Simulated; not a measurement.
Here is the system:

```
CELL_PARAMETERS angstrom
      0.00000     3.78859     3.87837
      3.78859     0.00000     3.87837
      3.78859     3.78859     0.00000
ATOMIC_POSITIONS crystal
  Cs 0.00000 0.00000 0.00000
```

No spin polarisation.

Method: PBEsol, PAW, cutoff 420 eV, no SOC. Settings: 15×15×15 k-points, 0.1 eV Fermi–Dirac smearing.

**Question.** Estimate the stress (xx, yy, zz, yz, xz, xy; compression positive).

**Answer.** (0.0, 0.0, -0.1, 0.0, 0.0, 0.0) GPa.

**Question.** What is the computed band gap?

**Answer.** Zero.

**Question.** What space group does the calculation give?

**Answer.** I4/mmm (No. 139).

The cells carry an imposed strain or load. Stability against distortions was not tested. The cell was made from Cs in the fcc (Cu type) structure (space group Fm-3m, No. 225) by this change: uniaxial strain ε_zz = +2.37 %. This is not the structure that Cs has at room temperature and ambient pressure.
